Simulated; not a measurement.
## Ir: response to strain

Start from Ir in the fcc (Cu type) structure (space group Fm-3m, No. 225; a = 3.872 Å; relaxed with 0.1 eV smearing). Axes: x, y, z lie along the cube axes.

Strains are applied to the cell and any free atomic positions relax.

Method: PBE, spin-orbit coupling left out.

Candidates:
(a) tensor shear ε_xy = +2.00 %
(b) tensor shear ε_xy = +1.14 %
(c) tensor shear ε_xy = +1.71 %

Notes on the quantities. energy relative to the base: free energy F.

Q: Order them by energy relative to the base, lowest first.

A: (b) tensor shear ε_xy = +1.14 % (+6.0 meV/atom), (c) tensor shear ε_xy = +1.71 % (+14 meV/atom), (a) tensor shear ε_xy = +2.00 % (+19 meV/atom)

No phonon test of stability was made. All final runs are without spin polarisation.
